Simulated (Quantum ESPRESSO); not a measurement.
**A series of runs on BaS2 (C2/c, 6 atoms in the cell)**

```
CELL_PARAMETERS angstrom
      4.68567    -2.40368     0.00000
      4.68567     2.40368     0.00000
     -4.26921     0.00000     8.04130
ATOMIC_POSITIONS crystal
  Ba 0.14243 0.85757 0.25000
  Ba 0.85757 0.14243 0.75000
  S  0.48469 0.19199 0.97964
  S  0.51531 0.80801 0.02036
  S  0.80801 0.51531 0.52036
  S  0.19199 0.48469 0.47964
```

Base run A: Quantum ESPRESSO with PBEsol, GBRV 1.5 ultrasoft (PBESOL) pseudopotentials, self-consistent single point.

Its settings: ecutwfc = 40 Ry; ecutrho = 200 Ry; occupations = smearing; smearing = gauss; degauss = 0.00147 Ry; potentials = {Ba: ba_pbesol_v1.uspp.F.UPF, S: s_pbesol_v1.4.uspp.F.UPF}; K_POINTS = automatic 6 6 3 0 0 0; conv_thr = 1e-10 Ry; mixing_beta = 0.3.

The starting cell comes from a database of computed structures (which also holds hypothetical and non-ambient phases and stackings), without a prior relaxation at this level.

Total energies depend on the potentials, the functional and any Hubbard or dispersion term, so they are compared only between runs that share all of them.

Runs:
- B: pseudopotentials: {Ba: ba_pbesol_v1.uspp.F.UPF, S: s_pbesol_v1.4.uspp.F.UPF} → {Ba: ba_lda_v1.uspp.F.UPF, S: s_lda_v1.4.uspp.F.UPF} [LDA (PZ)]
- C: pseudopotentials: {Ba: ba_pbesol_v1.uspp.F.UPF, S: s_pbesol_v1.4.uspp.F.UPF} → {Ba: ba_pbe_v1.uspp.F.UPF, S: s_pbe_v1.4.uspp.F.UPF}; input_dft: default → blyp [BLYP]
- D: pseudopotentials: {Ba: ba_pbesol_v1.uspp.F.UPF, S: s_pbesol_v1.4.uspp.F.UPF} → {Ba: ba_pbe_v1.uspp.F.UPF, S: s_pbe_v1.4.uspp.F.UPF}; input_dft: default → wc [Wu-Cohen GGA]
- E: pseudopotentials: {Ba: ba_pbesol_v1.uspp.F.UPF, S: s_pbesol_v1.4.uspp.F.UPF} → {Ba: ba_pbe_v1.uspp.F.UPF, S: s_pbe_v1.4.uspp.F.UPF}; input_dft: default → vdw-df2 [vdW-DF2]
- F: pseudopotentials: {Ba: ba_pbesol_v1.uspp.F.UPF, S: s_pbesol_v1.4.uspp.F.UPF} → {Ba: ba_pbe_v1.uspp.F.UPF, S: s_pbe_v1.4.uspp.F.UPF}; input_dft: default → vdw-df-cx [vdW-DF-cx]
- G: pseudopotentials: {Ba: ba_pbesol_v1.uspp.F.UPF, S: s_pbesol_v1.4.uspp.F.UPF} → {Ba: ba_pbe_v1.uspp.F.UPF, S: s_pbe_v1.4.uspp.F.UPF}; input_dft: default → rvv10 [rVV10]

| run | pressure (GPa) | largest force (eV/Å) | gap on the mesh (eV) |
|---|---|---|---|
| A | -1.90 | 0.189 | 1.586 |
| B | -3.25 | 0.150 | 1.534 |
| C | 2.80 | 0.586 | 1.722 |
| D | -1.81 | 0.257 | 1.582 |
| E | 3.07 | 0.775 | 1.796 |
| F | -1.41 | 0.367 | 1.652 |
| G | 0.09 | 0.532 | 1.675 |

Run C against A: The pressure goes from -1.90 to 2.80 GPa, the largest force goes from 0.189 to 0.586 eV/Å and the gap on the mesh goes from 1.586 to 1.722 eV.

Run E against A: The pressure goes from -1.90 to 3.07 GPa, the largest force goes from 0.189 to 0.775 eV/Å and the gap on the mesh goes from 1.586 to 1.796 eV.

Left out of this page: 3 runs of the series held back from this collection.
